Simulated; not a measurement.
A periodic model of liquid or glassy (it is in mid-quench) Ti$_{30}$O$_{57}$: The frame is taken from the quench, at a set temperature of 1170 K (mean kinetic temperature of the ramp that ends there 1435 K), run with the CHGNet potential and a short-range wall. O atoms were pushed apart under 1.9 Å during the dynamics, to hinder bonds among them. The volume is set by the preparation, not predicted. It is a model cell: composition and starting density were chosen by hand, and all elements were melted together. Formal charges leave 6 electrons over. Levels lie close to the Fermi energy in this frame, and no moments were tried. The stretch lasted under a few ps.

```
CELL_PARAMETERS angstrom
     10.48341     0.00000     0.00000
      0.00000    10.48341     0.00000
      0.00000     0.00000    10.48341
ATOMIC_POSITIONS crystal
  Ti 0.07385 0.51619 0.04028
  Ti 0.52775 0.46128 0.66321
  Ti 0.71970 0.91844 0.73498
  Ti 0.00836 0.57138 0.44721
  Ti 0.57277 0.58386 0.28823
  Ti 0.78944 0.80565 0.41801
  Ti 0.26006 0.99189 0.49697
  Ti 0.28852 0.95692 0.19284
  Ti 0.02974 0.25573 0.43338
  Ti 0.01544 0.45709 0.71481
  Ti 0.00585 0.81935 0.21212
  Ti 0.34722 0.68123 0.47673
  Ti 0.99515 0.04241 0.88871
  Ti 0.14398 0.27281 0.86801
  Ti 0.77153 0.44619 0.87348
  Ti 0.04520 0.77109 0.70512
  Ti 0.34055 0.66428 0.13361
  Ti 0.55088 0.03354 0.24801
  Ti 0.43603 0.08033 0.76641
  Ti 0.82678 0.38190 0.26912
  Ti 0.84839 0.75830 0.95952
  Ti 0.51580 0.32207 0.40347
  Ti 0.53531 0.91892 0.52404
  Ti 0.87110 0.06511 0.16248
  Ti 0.61181 0.00376 0.99152
  Ti 0.26034 0.81587 0.87733
  Ti 0.30190 0.54334 0.78338
  Ti 0.25691 0.28993 0.18780
  Ti 0.48825 0.30144 0.95891
  Ti 0.98274 0.03790 0.58918
  O  0.42838 0.31739 0.12763
  O  0.97455 0.63104 0.62443
  O  0.37480 0.99681 0.34702
  O  0.37455 0.84304 0.52807
  O  0.82860 0.04274 0.82933
  O  0.89119 0.88929 0.53951
  O  0.38925 0.91998 0.79322
  O  0.40391 0.59881 0.65880
  O  0.35969 0.31142 0.34390
  O  0.01595 0.19567 0.95665
  O  0.61381 0.88911 0.86732
  O  0.39528 0.68153 0.30886
  O  0.94348 0.44892 0.15239
  O  0.61277 0.90679 0.35274
  O  0.83708 0.78154 0.77675
  O  0.50389 0.61960 0.12843
  O  0.67954 0.51843 0.73836
  O  0.03009 0.54873 0.87873
  O  0.19688 0.69028 0.75301
  O  0.67827 0.10532 0.13773
  O  0.56205 0.15762 0.90255
  O  0.11587 0.31827 0.28518
  O  0.11816 0.09626 0.46395
  O  0.29805 0.83800 0.05143
  O  0.32217 0.20507 0.87014
  O  0.06083 0.11656 0.74216
  O  0.76137 0.88700 0.04872
  O  0.47695 0.00143 0.09410
  O  0.88082 0.37003 0.76157
  O  0.17980 0.36542 0.02357
  O  0.22127 0.09072 0.14170
  O  0.84668 0.90558 0.26333
  O  0.13885 0.88786 0.27789
  O  0.89423 0.15073 0.50344
  O  0.17987 0.40541 0.73389
  O  0.58938 0.02655 0.65721
  O  0.09393 0.87290 0.85301
  O  0.93473 0.68782 0.36038
  O  0.06975 0.39845 0.53054
  O  0.00514 0.99026 0.07649
  O  0.51597 0.54090 0.46004
  O  0.65652 0.80931 0.57461
  O  0.90072 0.21584 0.24271
  O  0.34463 0.08658 0.60898
  O  0.99161 0.69977 0.08924
  O  0.64976 0.41525 0.26086
  O  0.88421 0.44099 0.42092
  O  0.65200 0.36155 0.97710
  O  0.80219 0.58969 0.97698
  O  0.19929 0.57762 0.13814
  O  0.13771 0.90212 0.59478
  O  0.71061 0.67605 0.32221
  O  0.17505 0.64875 0.47089
  O  0.49877 0.31921 0.58247
  O  0.31700 0.62986 0.93156
  O  0.47063 0.43378 0.84778
  O  0.58257 0.17849 0.34142
```

All values below come from PBE, scalar-relativistic without spin-orbit coupling (plane waves to 420 eV, PAW). Sampling: the zone centre alone; Fermi-Dirac width 0.1 eV; no spin polarisation. One k-point is coarse where levels lie close to the Fermi energy, as here: forces can move by some tenths of an eV/Å on a denser mesh.

### Question
What static pressure (without the ions' kinetic part) does the frame have on this sampling and cutoff?

### Answer
1.32 GPa

### Question
Predict the force on each atom.

### Answer

```tsv
atom	Fx	Fy	Fz
Ti1	-2.69	-0.88	1.97
Ti2	1.15	2.65	1.38
Ti3	1.15	-0.42	0.40
Ti4	2.02	-1.03	2.99
Ti5	0.77	-0.05	0.32
Ti6	-0.53	0.84	-1.66
Ti7	-1.16	0.34	0.76
Ti8	-0.11	-0.58	-0.19
Ti9	0.25	1.27	-0.91
Ti10	-0.31	2.69	-2.32
Ti11	-3.20	0.29	0.21
Ti12	-0.92	-3.39	0.78
Ti13	-1.05	-1.31	-0.74
Ti14	2.47	-1.53	0.16
Ti15	-3.29	1.70	1.29
Ti16	0.23	1.68	-1.67
Ti17	1.37	1.77	-1.85
Ti18	1.54	1.58	2.55
Ti19	-1.16	0.80	-0.35
Ti20	1.01	0.46	-1.90
Ti21	-0.69	-1.27	0.80
Ti22	-0.77	0.89	-1.02
Ti23	1.05	0.78	-1.01
Ti24	-1.90	-1.52	0.42
Ti25	2.41	1.36	1.04
Ti26	1.29	-1.04	-0.68
Ti27	-0.17	-0.80	1.76
Ti28	0.41	-1.19	-0.28
Ti29	-0.82	1.91	2.04
Ti30	2.14	-1.02	0.03
O31	-0.88	-0.41	-1.93
O32	-0.29	-2.28	-0.76
O33	0.54	0.49	-0.56
O34	0.26	-0.61	0.47
O35	-0.59	-0.91	-0.70
O36	-0.04	0.46	0.86
O37	-1.81	-0.32	1.35
O38	0.31	0.26	-1.36
O39	-0.15	0.19	0.58
O40	-0.29	1.24	0.87
O41	0.02	-1.21	-1.81
O42	-0.87	0.93	0.38
O43	-0.62	0.28	-0.18
O44	0.35	0.01	1.28
O45	1.28	0.18	1.59
O46	1.01	-0.94	-1.06
O47	-0.03	-1.11	0.25
O48	-0.02	-0.27	-1.21
O49	-0.38	0.45	-1.17
O50	1.91	-1.00	-0.54
O51	0.22	-3.36	-1.79
O52	0.43	-0.46	0.63
O53	-0.61	1.55	-0.23
O54	-0.16	-0.87	1.14
O55	-0.30	-0.47	-0.76
O56	0.69	0.48	-0.86
O57	0.37	-0.85	-1.22
O58	-2.70	-1.47	0.17
O59	0.55	-1.61	0.01
O60	-0.02	0.15	-0.25
O61	0.26	3.56	-0.07
O62	1.44	0.87	1.28
O63	2.43	0.03	0.85
O64	-0.36	1.48	0.01
O65	1.56	-0.62	1.59
O66	-0.19	0.59	-0.38
O67	-0.77	1.09	1.32
O68	-0.03	2.73	-1.57
O69	0.10	-0.98	0.64
O70	-0.76	-1.09	0.25
O71	-0.33	-0.80	-0.34
O72	0.34	-0.07	-0.01
O73	-0.57	-0.08	0.98
O74	0.56	0.16	0.02
O75	-0.20	0.85	-1.49
O76	-0.30	0.42	1.26
O77	-1.19	-1.07	-1.42
O78	2.22	0.67	-0.79
O79	-0.77	0.91	-0.81
O80	0.09	-0.52	2.06
O81	-1.14	-0.82	0.78
O82	-1.21	-0.49	-0.09
O83	1.74	-0.28	-0.56
O84	0.44	-1.60	-0.36
O85	0.45	1.06	0.91
O86	-2.26	0.80	-2.79
O87	-0.23	-0.27	1.20
```
(forces in eV/Å)
